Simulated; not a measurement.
Structure of molten Si24O36 (periodic cell): The frame is taken from the liquid, at a set temperature of 3400 K (mean kinetic temperature of the stretch 3049 K), run with the CHGNet potential and a short-range wall. O atoms were pushed apart under 1.9 Å during the dynamics, to hinder bonds among them. The volume is set by the preparation, not predicted. It is a model cell: composition and starting density were chosen by hand, and all elements were melted together. Formal charges leave 24 electrons over. The stretch lasted under a few ps.

```
O3Si2
1.0
    9.59469     0.00000     0.00000
    0.00000     9.59469     0.00000
    0.00000     0.00000     9.59469
Si O
24 36
Direct
  0.28253   0.82982   0.01932
  0.92134   0.42143   0.20956
  0.71315   0.65310   0.22286
  0.05862   0.41221   0.68617
  0.85658   0.10999   0.74250
  0.64077   0.85133   0.08572
  0.81621   0.55814   0.55869
  0.34060   0.56696   0.50581
  0.81483   0.87298   0.79626
  0.03244   0.97686   0.42472
  0.76325   0.06947   0.28607
  0.21052   0.14136   0.96262
  0.23528   0.35290   0.18142
  0.16601   0.76979   0.29879
  0.31324   0.80432   0.69954
  0.59267   0.49147   0.34268
  0.59171   0.88797   0.52488
  0.38746   0.05802   0.68614
  0.66884   0.16277   0.57405
  0.93017   0.28791   0.92148
  0.19782   0.21522   0.47425
  0.04248   0.77079   0.62754
  0.66358   0.58738   0.83615
  0.48435   0.47917   0.04736
  0.89568   0.41116   0.63552
  0.65426   0.79636   0.30981
  0.87486   0.36545   0.36692
  0.65578   0.57290   0.10239
  0.86929   0.59336   0.21331
  0.70717   0.01512   0.10176
  0.26088   0.23193   0.30384
  0.08837   0.44626   0.20048
  0.41623   0.70632   0.61151
  0.91868   0.02181   0.28464
  0.96455   0.82026   0.47792
  0.18156   0.76531   0.13031
  0.64202   0.49866   0.50193
  0.15133   0.33941   0.56828
  0.34387   0.13948   0.53229
  0.08841   0.39676   0.85469
  0.37498   0.46857   0.19323
  0.17419   0.94235   0.33592
  0.73755   0.83356   0.95318
  0.88752   0.34652   0.07541
  0.22980   0.13677   0.79786
  0.58990   0.02496   0.41128
  0.45805   0.82976   0.10357
  0.06063   0.61945   0.68488
  0.96884   0.81384   0.77230
  0.55901   0.10697   0.69998
  0.27579   0.75280   0.86569
  0.69967   0.83447   0.65140
  0.20442   0.64195   0.44623
  0.30025   0.25161   0.06220
  0.04654   0.15733   0.00039
  0.19186   0.84076   0.59084
  0.27014   0.99910   0.00564
  0.53322   0.44394   0.89676
  0.47165   0.59492   0.39870
  0.07261   0.12064   0.46983
```

The numbers are results of PBE, scalar-relativistic without spin-orbit coupling (plane waves to 420 eV, PAW), not measurements. Sampling: the zone centre alone; Fermi-Dirac width 0.1 eV; no spin polarisation.

**Question.** What static pressure (without the ions' kinetic part) does the frame have on this sampling and cutoff?

**Answer.** 2.92 GPa

**Question.** Give the DFT forces beside those of the CHGNet potential, and the mean absolute difference of the components.

**Answer.** 
```csv
atom,Fx,Fy,Fz,Fx CHGNet,Fy CHGNet,Fz CHGNet
Si1,4.89,2.67,-0.83,4.64,2.18,-0.91
Si2,-0.23,3.05,7.42,-0.60,2.83,7.35
Si3,2.54,3.41,5.56,2.38,3.95,6.47
Si4,-1.20,3.94,0.49,-1.05,3.72,1.30
Si5,0.37,0.55,0.08,-0.06,0.12,0.13
Si6,-2.84,2.93,2.93,-2.98,2.70,3.01
Si7,-1.48,-3.23,-0.47,-1.81,-3.24,-1.08
Si8,2.85,0.79,1.15,2.74,1.41,0.13
Si9,-2.84,2.36,0.25,-2.52,1.79,-0.02
Si10,-2.91,-3.70,-4.80,-2.64,-4.58,-4.73
Si11,-3.77,0.87,-2.22,-3.44,0.45,-2.36
Si12,-1.23,2.20,-0.27,-1.20,2.06,-0.07
Si13,0.43,0.06,2.00,0.50,0.33,2.08
Si14,0.39,-0.50,1.97,0.40,-0.32,2.38
Si15,2.54,1.78,2.02,1.70,1.46,1.47
Si16,-0.05,-0.87,1.76,-0.20,0.14,0.99
Si17,-0.95,-1.59,-1.60,-0.47,-0.82,-1.87
Si18,-2.13,1.08,-0.30,-1.95,0.80,0.31
Si19,0.03,1.26,-0.79,-0.22,-0.15,-0.13
Si20,3.63,-2.12,0.60,2.75,-1.39,0.47
Si21,6.86,0.77,-2.70,6.73,0.41,-3.03
Si22,-0.74,-1.66,-1.06,-0.19,-0.63,-0.95
Si23,-1.04,-1.31,0.64,-0.65,-1.32,-0.44
Si24,0.37,0.76,3.91,-0.30,1.17,3.55
O25,-0.33,0.38,0.28,-0.48,0.81,0.15
O26,1.20,-0.55,-0.84,1.42,-1.31,-1.89
O27,0.09,0.51,-2.59,-0.11,0.52,-2.48
O28,-5.64,-3.55,-8.86,-5.62,-4.21,-6.87
O29,1.89,0.15,0.22,1.40,0.12,0.19
O30,-0.57,0.17,3.61,-0.80,0.48,3.73
O31,-1.96,1.80,2.67,-1.91,1.61,2.58
O32,3.83,-1.03,-0.71,3.97,-0.93,-0.76
O33,-0.20,-1.22,0.99,-0.52,-1.21,0.96
O34,2.51,-1.96,2.01,2.13,-1.71,2.08
O35,0.28,2.06,0.65,0.01,1.43,1.07
O36,-0.88,-1.59,0.87,-0.82,-1.43,0.49
O37,4.86,-1.32,3.76,5.63,-0.87,3.45
O38,-0.02,2.11,1.32,-0.02,2.12,1.23
O39,-0.61,-0.53,1.95,-0.74,-0.28,1.37
O40,-2.54,-1.36,-0.61,-1.64,-0.81,-1.09
O41,-0.37,-0.29,-2.36,-0.68,-0.57,-1.58
O42,0.45,-2.88,-0.78,0.57,-2.79,-0.80
O43,1.62,-1.96,-4.63,1.56,-2.22,-4.52
O44,-2.54,-1.85,-4.73,-2.25,-1.82,-4.24
O45,2.99,-0.07,-3.15,2.79,0.17,-3.11
O46,2.14,0.27,1.58,2.59,0.91,1.54
O47,0.08,-0.39,-2.22,0.11,-0.29,-1.89
O48,1.43,-5.31,-0.54,0.84,-5.37,-0.51
O49,-0.88,1.48,1.10,-0.82,1.47,1.17
O50,-1.64,-0.08,0.51,-1.35,0.15,0.11
O51,0.30,0.49,-0.59,0.17,0.46,-0.16
O52,1.18,0.51,1.27,1.33,0.27,1.10
O53,-2.23,1.26,-4.34,-1.45,1.29,-3.68
O54,-0.62,0.69,-2.20,-0.75,0.52,-2.35
O55,-1.49,1.26,-1.02,-1.27,1.03,-0.77
O56,-1.30,1.78,1.48,-0.91,1.57,0.97
O57,0.97,-4.86,1.68,0.99,-4.65,1.83
O58,1.23,0.59,-2.68,1.59,0.56,-2.62
O59,-3.43,0.54,-1.64,-3.31,0.27,-1.93
O60,-3.27,1.25,2.81,-3.23,1.65,3.12
```
(forces in eV/Å)
Mean absolute difference 0.320 eV/Å against an r.m.s. DFT component of 2.31 eV/Å.
